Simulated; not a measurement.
A geometry from early in the relaxation of the (10-12) surface of MgB2 in its 1x1 cell (cut with top plane Mg, bottom plane Mg), outermost plane spacing 0.49 Å in the ideal cut, with 1 Mg a cell over the bulk's ratio.

Host crystal: MgB2, a metal or without a clear band gap (PBE).

```xyz
22
Lattice="3.0764 0.0000 0.0000 0.0000 6.3867 0.0000 0.0000 0.0000 26.5000" Properties=species:S:1:pos:R:3 pbc="T T T"
Mg     1.5382     4.1639     8.1093
B      1.5382     0.2296     8.5989
B      0.0000     5.8754     9.0884
Mg     0.0000     1.9411     9.5780
B      0.0000     4.3935    10.0676
B      1.5382     3.6526    10.5572
Mg     1.5382     6.1050    11.0468
B      1.5382     2.1707    11.5364
B      0.0000     1.4297    12.0260
Mg     0.0000     3.8822    12.5156
B      0.0000     6.3346    13.0052
B      1.5382     5.5936    13.4948
Mg     1.5382     1.6593    13.9844
B      1.5382     4.1117    14.4740
B      0.0000     3.3708    14.9636
Mg     0.0000     5.8232    15.4532
B      0.0000     1.8889    15.9428
B      1.5382     1.1480    16.4324
Mg     1.5382     3.6004    16.9219
B      1.5382     6.0528    17.4115
B      0.0000     5.3119    17.9011
Mg     0.0000     1.3776    18.3907
```

Set-up: 22 atoms, B14Mg8, 10.3 Å thick at the start (thin: gaps and levels are the slab's own); mesh 12x6x1; 0.1 eV smearing; dipole correction on; one frame; symmetry of the start imposed; no spin, no spin-orbit, no U.

Q: Which of the free atoms feel forces over three tenths of the largest in PBE, and what are they?

A: 

```tsv
atom	Fx (eV/Å)	Fy	Fz
B3	0.00	1.38	-1.85
B20	0.00	-1.38	1.85
B2	0.00	-1.31	1.70
B21	0.00	1.31	-1.70
```
